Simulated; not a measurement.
Cubic perovskite BaHfO₃ was calculated with PBE (PAW).

Run with plane-wave cutoff 520 eV, 8×8×8 k mesh, Fermi–Dirac smearing 0.01 eV, scalar-relativistic PAW data made under PBE.

Equation-of-state points:

```tsv
V (Å³/atom)	E − E_lowest (meV/atom)
13.991	29.07
14.288	12.45
14.586	3.00
14.884	0.00
15.181	2.78
15.479	10.75
15.777	23.39
```

Task: Fit the third-order Birch–Murnaghan equation and give B0 and B′.

Result: V0 = 14.884 Å³/atom, B0 = 155 GPa, B′ = 4.4 (fit to the energies at full precision).

Measured, for comparison: equilibrium volume per atom 14.51 Å³/atom (room temperature, not corrected to a static lattice; as tabulated in Zhao et al. (2008), arXiv:0809.3506). The computed volume is larger than the measured one.

Note: the relaxation could not lower the start's symmetry, so the cell can be a saddle point above a distorted one.

Spin–orbit coupling is not included.

The computed numbers hold no vibrational or temperature effects.

It cost very roughly 60 core-seconds of CPU time.
